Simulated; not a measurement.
```
AgCl
1.0
    4.00086     0.00000     0.00000
    2.00043     3.46484     0.00000
    2.00043    -1.15495     3.19919
Ag Cl
1 1
Direct
  0.00000   0.00000   0.00000
  0.00000   0.50000   0.50000
```

No spin polarisation.

Method: PBE, PAW, 420 eV (no spin-orbit coupling). Settings: 10×10×10 k-points, 0.05 eV Fermi–Dirac smearing.

**Question.** Estimate the smallest direct gap.

**Answer.** 2.86 eV.

**Question.** What is the computed electron mass?

**Answer.** 0.27 mₑ (at Γ).

The cells carry an imposed strain or load. Effective masses come from finite differences of ±0.01 Å⁻¹. Whether these cells are dynamically stable was not tested. The cell was made from AgCl in the rock salt structure (space group Fm-3m, No. 225) by this change: biaxial strain +0.83 %, plane normal [111], relaxed out of plane.
